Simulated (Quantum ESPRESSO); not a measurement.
## Worked example: self-consistent single point of Nb6Zn7 (R-3m, 13 atoms in the cell) in Quantum ESPRESSO

Method: PBEsol, PSlibrary ultrasoft (PBE) pseudopotentials (plane waves; Quantum ESPRESSO).

This input was run:

```fortran
&CONTROL
   calculation = 'scf'
   prefix = 'scf'
   outdir = './tmp/'
   pseudo_dir = './'
   tprnfor = .true.
   tstress = .true.
/
&SYSTEM
   ibrav = 0
   nat = 13
   ntyp = 2
   ecutwfc = 55
   ecutrho = 330
   occupations = 'smearing'
   smearing = 'fermi-dirac'
   degauss = 0.0073499
   input_dft = 'pbesol'
/
&ELECTRONS
   conv_thr = 1.0d-10
   mixing_beta = 0.7
/
ATOMIC_SPECIES
Nb    92.9064  Nb.pbe-spn-rrkjus_psl.1.0.0.UPF
Zn    65.3800  Zn.pbe-dn-rrkjus_psl.1.0.0.UPF
CELL_PARAMETERS {angstrom}
   2.5492099310     1.4717870399     9.1717700000
  -2.5492099310     1.4717870399     9.1717700000
   0.0000000000    -2.9435740797     9.1717700000
ATOMIC_POSITIONS {crystal}
Nb    0.8355100000    0.8355100000    0.8355100000
Nb    0.1644900000    0.1644900000    0.1644900000
Nb    0.6499970000    0.6499970000    0.6499970000
Nb    0.3500030000    0.3500030000    0.3500030000
Nb    0.5448670000    0.5448670000    0.5448670000
Nb    0.4551330000    0.4551330000    0.4551330000
Zn    0.0000000000    0.0000000000    0.0000000000
Zn    0.4141800000    0.9065850000    0.9065850000
Zn    0.5858200000    0.0934150000    0.0934150000
Zn    0.9065850000    0.4141800000    0.9065850000
Zn    0.0934150000    0.5858200000    0.0934150000
Zn    0.9065850000    0.9065850000    0.4141800000
Zn    0.0934150000    0.0934150000    0.5858200000
K_POINTS {automatic}
5 5 5  0 0 0
```

The program printed (abridged):

```
     file Nb.pbe-spn-rrkjus_psl.1.0.0.UPF: wavefunction(s)  4S 4P renormalized
     file Zn.pbe-dn-rrkjus_psl.1.0.0.UPF: wavefunction(s)  3D renormalized

     Message from routine setup:
     using ibrav=0 with symmetry is DISCOURAGED, use correct ibrav instead
     G-vector sticks info
     --------------------
     sticks:   dense  smooth     PW     G-vecs:    dense   smooth      PW
     Sum        4431    2953    869               141071    76833   12159

     bravais-lattice index     =            0
     lattice parameter (alat)  =      18.2029  a.u.
     unit-cell volume          =    1393.3223 (a.u.)^3
     number of atoms/cell      =           13
     number of atomic types    =            2
     number of electrons       =       162.00
     number of Kohn-Sham states=           97
     kinetic-energy cutoff     =      55.0000  Ry
     charge density cutoff     =     330.0000  Ry
     scf convergence threshold =      1.0E-10
     mixing beta               =       0.7000
     number of iterations used =            8  plain     mixing
     Exchange-correlation= PBESOL
                           (   1   4  10   8   0   0   0)

     crystal axes: (cart. coord. in units of alat)
               a(1) = (   0.264645   0.152793   0.952164 )
               a(2) = (  -0.264645   0.152793   0.952164 )
               a(3) = (   0.000000  -0.305586   0.952164 )

     reciprocal axes: (cart. coord. in units 2 pi/alat)
               b(1) = (  1.889320  1.090800  0.350080 )
               b(2) = ( -1.889320  1.090800  0.350080 )
               b(3) = (  0.000000 -2.181599  0.350080 )

     ./Nb.pbe-spn-rrkjus_psl.1.0.0.UPF
     Pseudo is Ultrasoft + core correction, Zval = 13.0
     Using radial grid of 1227 points,  6 beta functions with:
     Q(r) pseudized with 0 coefficients

     ./Zn.pbe-dn-rrkjus_psl.1.0.0.UPF
     Pseudo is Ultrasoft + core correction, Zval = 12.0
   [... lines left out ...]
         6        Nb     tau(   6) = (   0.0000000   0.0000000   1.3000843  )
         7        Zn     tau(   7) = (   0.0000000   0.0000000   0.0000000  )
         8        Zn     tau(   8) = (  -0.1303127  -0.0752361   2.1208034  )
         9        Zn     tau(   9) = (   0.1303127   0.0752361   0.7356898  )
        10        Zn     tau(  10) = (   0.1303127  -0.0752361   2.1208034  )
        11        Zn     tau(  11) = (  -0.1303127   0.0752361   0.7356898  )
        12        Zn     tau(  12) = (   0.0000000   0.1504722   2.1208034  )
        13        Zn     tau(  13) = (   0.0000000  -0.1504722   0.7356898  )

     number of k points=    19  Fermi-Dirac smearing, width (Ry)=  0.0073
                       cart. coord. in units 2pi/alat
        k(    1) = (   0.0000000   0.0000000   0.0000000), wk =   0.0160000
        k(    2) = (   0.0000000  -0.4363199   0.0700159), wk =   0.0960000
        k(    3) = (   0.0000000  -0.8726397   0.1400318), wk =   0.0960000
   [... 16 lines left out ...]

     Dense  grid:   141071 G-vectors     FFT dimensions: ( 108, 108, 108)

     Smooth grid:    76833 G-vectors     FFT dimensions: (  90,  90,  90)

     Initial potential from superposition of free atoms

     starting charge     161.9673, renormalised to     162.0000
     Self-consistent Calculation

     iteration #  1     ecut=    55.00 Ry     beta= 0.70
     Davidson diagonalization with overlap
     ethr =  1.00E-02,  avg # of iterations =  2.0

     Threshold (ethr) on eigenvalues was too large:
     Diagonalizing with lowered threshold

     Davidson diagonalization with overlap
     ethr =  4.06E-04,  avg # of iterations =  2.1

     total energy              =   -1742.09631730 Ry
     estimated scf accuracy    <       0.69663081 Ry

     iteration #  2     ecut=    55.00 Ry     beta= 0.70
     Davidson diagonalization with overlap
     ethr =  4.30E-04,  avg # of iterations =  7.3

     total energy              =   -1739.28684179 Ry
     estimated scf accuracy    <      56.22457288 Ry

     iteration #  3     ecut=    55.00 Ry     beta= 0.70
     Davidson diagonalization with overlap
     ethr =  4.30E-04,  avg # of iterations = 12.4

     total energy              =   -1742.08774704 Ry
     estimated scf accuracy    <       6.23968875 Ry

   [... 10 blocks of this kind left out ...]

     iteration # 14     ecut=    55.00 Ry     beta= 0.70
     Davidson diagonalization with overlap
     ethr =  9.75E-13,  avg # of iterations =  4.1

     total energy              =   -1742.50611379 Ry
     estimated scf accuracy    <          2.9E-10 Ry

     iteration # 15     ecut=    55.00 Ry     beta= 0.70
     Davidson diagonalization with overlap
     ethr =  1.82E-13,  avg # of iterations =  4.5
     End of self-consistent calculation

          k = 0.0000 0.0000 0.0000 (  9647 PWs)   bands (ev):

   -39.7519 -39.6493 -39.6310 -39.5820 -39.5299 -39.2969 -16.3973 -16.0101
   -16.0101 -15.9136 -15.8536 -15.8536 -15.8102 -15.8102 -15.8046 -15.7882
   -15.6810 -15.5774 -15.5774 -15.4711 -15.4711 -15.4069 -15.4069 -14.8368
     5.6424   6.4447   7.1419   7.2256   7.2590   7.2590   7.3219   7.3219
     7.3384   7.5102   7.5585   7.5585   7.6479   7.7752   7.7752   7.7866
     7.7866   8.0980   8.0980   8.1374   8.2163   8.2163   8.2192   8.3013
     8.3013   8.3051   8.3051   8.3139   8.3199   8.3316   8.3316   8.3769
     8.3769   8.6146   8.6146   8.8223   8.8225   9.2751  12.2025  12.2025
    12.3191  12.3191  12.4530  12.4613  12.7631  12.8504  12.8504  12.9989
    13.1073  13.1073  13.4023  13.4023  13.5107  13.5107  14.0022  14.2526
    14.2526  15.1540  15.5156  15.5156  16.3046  16.3046  16.5379  17.1682
    17.1682  17.7038  17.7373  17.7373  17.8630  17.8630  19.0051  19.0051
    19.0590

          k = 0.0000-0.4363 0.0700 (  9616 PWs)   bands (ev):

   -39.7400 -39.6440 -39.6404 -39.5877 -39.5315 -39.2970 -16.4050 -16.0736
   -16.0206 -15.9165 -15.8647 -15.8633 -15.8002 -15.7746 -15.7268 -15.7173
   -15.6880 -15.5834 -15.5672 -15.4910 -15.4726 -15.4552 -15.4243 -14.8368
     5.9325   6.6344   7.2532   7.2763   7.2895   7.3519   7.3589   7.3964
     7.4356   7.5655   7.5883   7.5894   7.6726   7.7346   7.7739   7.7922
     7.8315   8.0423   8.0926   8.1000   8.1469   8.1645   8.1944   8.2300
     8.2483   8.2607   8.2863   8.2887   8.3015   8.3017   8.3089   8.3323
     8.3681   8.5577   8.5816   8.6695   8.7033   9.7108  10.8790  10.9967
    12.0531  12.1296  12.2280  12.3704  12.7513  12.9626  13.0963  13.3003
    13.3442  13.4763  13.5759  13.6968  13.8257  14.0034  14.3965  14.4059
    14.6057  15.1238  15.2453  15.8390  15.9722  16.0811  16.3795  16.9058
    16.9228  17.4393  17.6216  17.6699  17.9762  18.0400  18.5363  18.9441
    19.1102

   [... 17 blocks of this kind left out ...]

     the Fermi energy is    14.8757 ev

!    total energy              =   -1742.50611379 Ry
   [... lines left out ...]

     atom    1 type  1   force =     0.00000000    0.00000000   -0.00359542
     atom    2 type  1   force =     0.00000000   -0.00000000    0.00359542
     atom    3 type  1   force =     0.00000000    0.00000000   -0.00883669
     atom    4 type  1   force =     0.00000000   -0.00000000    0.00883669
     atom    5 type  1   force =     0.00000000    0.00000000   -0.00984328
     atom    6 type  1   force =     0.00000000    0.00000000    0.00984328
     atom    7 type  2   force =     0.00000000   -0.00000000    0.00000000
     atom    8 type  2   force =     0.00042767    0.00024692   -0.00151579
     atom    9 type  2   force =    -0.00042767   -0.00024692    0.00151579
     atom   10 type  2   force =    -0.00042767    0.00024692   -0.00151579
     atom   11 type  2   force =     0.00042767   -0.00024692    0.00151579
     atom   12 type  2   force =     0.00000000   -0.00049383   -0.00151579
     atom   13 type  2   force =    -0.00000000    0.00049383    0.00151579

     Total force =     0.019775     Total SCF correction =     0.000016

          total   stress  (Ry/bohr**3)                   (kbar)     P=      -88.20
  -0.00059455   0.00000000  -0.00000000          -87.46        0.00       -0.00
   0.00000000  -0.00059455   0.00000000            0.00      -87.46        0.00
   0.00000000   0.00000000  -0.00060956            0.00        0.00      -89.67

   JOB DONE.
```

The run converged in 15 iterations.

The starting cell comes from a database of computed structures (which also holds hypothetical and non-ambient phases and stackings), without a prior relaxation at this level. Spin polarisation is off. With a pressure of about -9 GPa the cell is away from its equilibrium volume at this level.

Cost on one core of a shared machine: roughly 40 min.
